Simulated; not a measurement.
Data:

```
CELL_PARAMETERS angstrom
      5.11890     0.00000     0.00000
      0.00000     9.16781     0.00000
      0.00000     0.00000     5.43949
ATOMIC_POSITIONS crystal
  Ti 0.13801 0.37109 0.40471
  Ti 0.86199 0.62891 0.59529
  Ti 0.36199 0.62891 0.90471
  Ti 0.63801 0.37109 0.09529
  Ti 0.63801 0.12891 0.59529
  Ti 0.36199 0.87109 0.40471
  Ti 0.86199 0.87109 0.09529
  Ti 0.13801 0.12891 0.90471
  O  0.46463 0.26997 0.39078
  O  0.53537 0.73003 0.60922
  O  0.03537 0.73003 0.89078
  O  0.96463 0.26997 0.10922
  O  0.96463 0.23003 0.60922
  O  0.03537 0.76997 0.39078
  O  0.53537 0.76997 0.10922
  O  0.46463 0.23003 0.89078
  O  0.81569 0.01032 0.85161
  O  0.18431 0.98968 0.14839
  O  0.68431 0.98968 0.35161
  O  0.31569 0.01032 0.64839
  O  0.31569 0.48968 0.14839
  O  0.68431 0.51032 0.85161
  O  0.18431 0.51032 0.64839
  O  0.81569 0.48968 0.35161
```

Calculation: PBEsol, rigid bands (plane waves, PAW, scalar-relativistic). Cell: cell and atoms relaxed with PBEsol.

Question: What conductivity effective mass do dilute holes have at 300 K?

Answer: 1.97 (x), 1.60 (y), 1.48 (z) mₑ.

Question: Predict the electron conductivity mass (n e² τ/σ) at 300 K, by direction if it differs.

Answer: 4.4 (x), 3.3 (y), 0.64 (z) mₑ.

Question: And the band gap?

Answer: 2.35 eV at this level; semilocal functionals usually fall short of the measured gap.

Rigid bands, one relaxation time for all states, no polarons. Spin-orbit coupling is left out; where it splits the top of the valence band it changes the hole mass and lowers the gap by about a third of the splitting.

TiO2 (Pbca) is not the form stable at room temperature and pressure; it is a metastable, high-pressure, high- or low-temperature or hypothetical form.
